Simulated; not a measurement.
CsPbBr3, response to strain

Consider CsPbBr3 in the cubic perovskite structure (space group Pm-3m, No. 221; a = 5.8721 Å). Axes: x, y, z lie along the cube axes.

Strains are applied to the cell and any free atomic positions relax; under biaxial strain the out-of-plane vector relaxes too.

Method: plane-wave PAW DFT at the PBEsol level (unnamed code 420 eV), no spin-orbit coupling.

Notes on the quantities. energy relative to the base: free energy F.

```json
[
 {"biaxial strain, plane normal [001], relaxed out of plane (%)": "-3", "energy relative to the base (meV/atom)": "14.5"},
 {"biaxial strain, plane normal [001], relaxed out of plane (%)": "-2.4", "energy relative to the base (meV/atom)": "9.1"},
 {"biaxial strain, plane normal [001], relaxed out of plane (%)": "-1.8", "energy relative to the base (meV/atom)": "5.0"},
 {"biaxial strain, plane normal [001], relaxed out of plane (%)": "-1.2", "energy relative to the base (meV/atom)": "?"},
 {"biaxial strain, plane normal [001], relaxed out of plane (%)": "-0.6", "energy relative to the base (meV/atom)": "0.5"},
 {"biaxial strain, plane normal [001], relaxed out of plane (%)": "0", "energy relative to the base (meV/atom)": "0.0"}
]
```

### Question
Fit ΔE = Aε² + Bε³ (ε in %) to the rows shown and predict the withheld row.

### Answer
Least squares on the printed values gives A = 1.44 and B = -0.056 meV/atom (largest residual 0.0 meV/atom); this predicts 2.2 meV/atom, and the run gives 2.2 meV/atom, in agreement.

No phonon test of stability was made. Many cubic perovskites are stable only at high temperature; tilts and polar distortions were not tested. This is not the structure that CsPbBr3 has at room temperature and ambient pressure.
